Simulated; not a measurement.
## Response to strain in HfS2

Consider HfS2 in the CdI2 type structure (space group P-3m1, No. 164; a = 3.6057 Å, c = 5.7676 Å; layered, stacked along the Cartesian z axis). Axes: x lies along a and z along c of the hexagonal cell.

Strains are applied to the cell and any free atomic positions relax.

Computed with PBE-D3(BJ), no spin-orbit coupling.

```
change                          band gap  smallest direct gap     gap character
------------------------------  --------  -------------------  ----------------
base                             0.85 eV              1.81 eV                 –
uniaxial strain ε_xx = −3.00 %       ___                  ___  indirect, Γ → M₂
uniaxial strain ε_xx = −2.50 %   0.69 eV              1.62 eV  indirect, Γ → M₂
uniaxial strain ε_xx = −2.00 %   0.73 eV              1.70 eV  indirect, Γ → M₂
uniaxial strain ε_xx = −1.50 %   0.76 eV              1.74 eV  indirect, Γ → M₂
uniaxial strain ε_xx = −0.50 %   0.82 eV              1.79 eV  indirect, Γ → M₂
uniaxial strain ε_xx = +0.50 %   0.86 eV              1.80 eV  indirect, Γ → L₂
uniaxial strain ε_xx = +1.00 %   0.88 eV              1.79 eV  indirect, Γ → L₂
uniaxial strain ε_xx = +2.00 %   0.91 eV              1.73 eV  indirect, Γ → L₂
uniaxial strain ε_xx = +2.50 %   0.92 eV              1.70 eV  indirect, Γ → L₂
```

Question: Complete the table.

Answer: 
- uniaxial strain ε_xx = −3.00 %, band gap: 0.63 eV
- uniaxial strain ε_xx = −3.00 %, smallest direct gap: 1.54 eV

With Hf present, leaving out spin-orbit coupling can change the band edges. Stability against distortions was not tested. k-point labels follow each cell's own Brillouin zone.
